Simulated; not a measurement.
Input:

End structure of the (100) surface of rock-salt NbC in its 1x1 cell (cut with top plane C + Nb, bottom plane C + Nb):

```xyz
8
Lattice="3.1715 0.0000 0.0000 0.0000 3.1715 0.0000 0.0000 0.0000 26.0000" Properties=species:S:1:pos:R:3 pbc="T T T"
C      0.0000     0.0000     9.6047
Nb     1.5858     1.5858     9.7762
C      1.5858     1.5858    11.8289
Nb     0.0000     0.0000    11.9401
C      0.0000     0.0000    14.1711
Nb     1.5858     1.5858    14.0599
C      1.5858     1.5858    16.3953
Nb     0.0000     0.0000    16.2238
```

Set-up: 8 atoms, C4Nb4, 6.7 Å thick at the start (thin: gaps and levels are the slab's own); mesh 10x10x1; 0.1 eV smearing; dipole correction on; all atoms relaxed; symmetry of the start imposed; no spin, no spin-orbit, no U.

**Question.** Estimate the work function of the top face that PBE returns for this input.

**Answer.** 3.59 eV
